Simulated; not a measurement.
Mg2FeH6: element substitutions

Base system: Mg₂FeH₆ (space group Fm-3m, No. 225; a = 6.3440 Å; non-magnetic).

Each row replaces one element on all its sites; cell and atoms are relaxed.

Level of theory: PBEsol/PAW, no spin-orbit coupling.

Candidates:
(a) H → Li
(b) H → Ru
(c) Fe → P

Before the change:

The density is 2.87 g/cm³.

Task: Order them by density, lowest first.

Result: (a) H → Li (1.42 g/cm³), (c) Fe → P (1.65 g/cm³), (b) H → Ru (8.66 g/cm³)

Other magnetic orders were not ruled out. A substituted structure can be a hypothetical phase: it was relaxed in the symmetry of its start and not tested for stability. The seeded moments were lost for the base and H → Ru. Run without spin polarisation: Mg2PH6 (odd electron count).
